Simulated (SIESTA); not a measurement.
A self-consistent single point of Cs3Bi (I4mm, 4 atoms in the cell) with SIESTA.

Method: SIESTA 5.4.2 with GGA PBEsol, numerical atomic orbitals DZP, PseudoDojo PBEsol standard norm-conserving potentials (rewritten from UPF to PSML).

```
CELL_PARAMETERS angstrom
      0.00000     4.67311     4.67311
      4.67311     0.00000     4.67311
      4.67311     4.67311     0.00000
ATOMIC_POSITIONS crystal
  Cs 0.25000 0.25000 0.25000
  Cs 0.75000 0.75000 0.75000
  Cs 0.50535 0.50535 0.49465
  Bi 0.00000 0.00000 0.00000
```

Reference input (self-consistent single point, DFT, GGA PBEsol, numerical atomic orbitals DZP, PseudoDojo PBEsol standard norm-conserving potentials (rewritten from UPF to PSML)): XC.functional = GGA; XC.authors = PBEsol; potentials = PseudoDojo PBEsol standard; PAO.BasisSize = DZP; PAO.EnergyShift = 0.01 Ry; MeshCutoff = 350 Ry; kgrid.MonkhorstPack = 5 5 5; OccupationFunction = MP; OccupationMPOrder = 0; ElectronicTemperature = 0.272 eV; MaxSCFIterations = 150; SCF.Mixer.Method = Pulay. This run's input differs from it in these lines:

```diff
@@ -28,3 +28,3 @@
 PAO.EnergyShift              0.01 Ry
-MeshCutoff                   350 Ry
+MeshCutoff                   158 Ry
 %block kgrid.MonkhorstPack
```

Log, with long lists cut:

```
        iscf     Eharris(eV)        E_KS(eV)     FreeEng(eV)     dDmax    Ef(eV) dHmax(eV)
   scf:    1    -4115.954121    -4125.729570    -4125.729999  0.639793 -3.822674  4.392367
   scf:    2    -4128.297141    -4127.181641    -4127.188806  0.148631 -3.391654  2.342563
   scf:    3    -4127.769306    -4127.551813    -4127.560188  0.164452 -3.054588  1.100696
   scf:    4    -4127.620996    -4127.592787    -4127.601242  0.064770 -3.108948  0.307545
   scf:    5    -4127.598775    -4127.597191    -4127.605670  0.014361 -3.060933  0.024050
   scf:    6    -4127.597238    -4127.597216    -4127.605695  0.001198 -3.063249  0.002151
   scf:    7    -4127.597211    -4127.597214    -4127.605692  0.001046 -3.065037  0.007462
   scf:    8    -4127.597218    -4127.597218    -4127.605696  0.000444 -3.063807  0.001167
   scf:    9    -4127.597218    -4127.597218    -4127.605696  0.000070 -3.064036  0.000151
   scf:   10    -4127.597218    -4127.597218    -4127.605696  0.000007 -3.064037  0.000032
SCF Convergence by DM+H criterion
max |DM_out - DM_in|         :     0.0000073154
max |H_out - H_in|      (eV) :     0.0000323303
SCF cycle converged after 10 iterations

Using DM_out to compute the final energy and forces

siesta: E_KS(eV) =            -4127.5972

siesta: E_KS - E_eggbox =     -4127.5972

siesta: Atomic forces (eV/Ang):
     1   -0.000031   -0.000031    0.028632
     2    0.000030    0.000030    0.028694
     3   -0.000001   -0.000001   -0.047554
     4    0.000001    0.000001   -0.009805
   Tot   -0.000001   -0.000001   -0.000033
   Max    0.047554
   Res    0.018259    sqrt( Sum f_i^2 / 3N )
   Max    0.047554    constrained

Stress tensor Voigt[x,y,z,yz,xz,xy] (kbar):      -16.75      -16.75      -16.71       -0.07       -0.07       -0.07
(Free)E + p*V (eV/cell)    -4125.4736
   [... lines left out ...]
siesta: FreeEng =     -4127.605696
   [... lines left out ...]
siesta:    -0.010455   -0.000046   -0.000046
siesta:    -0.000046   -0.010455   -0.000046
siesta:    -0.000046   -0.000046   -0.010429

siesta: Cell volume =        204.102613 Ang**3

siesta: Pressure (static):
siesta:                Solid            Molecule  Units
siesta:           0.00011377          0.00011299  Ry/Bohr**3
siesta:           0.01044601          0.01037444  eV/Ang**3
siesta:          16.73634888         16.62169180  kBar
```

The run converged in 10 iterations. Against the reference run the free energy falls by 2.0 meV/atom, the pressure moves little (1.66 to 1.67 GPa) and the largest force stays at 0.048 eV/Å.

The starting cell comes from a database of computed structures (which also holds hypothetical and non-ambient phases and stackings), without a prior relaxation at this level. Its lattice was rescaled by up to half a per cent. One atom was moved a little off its site on purpose. Values carry the incompleteness of an atom-centred basis.
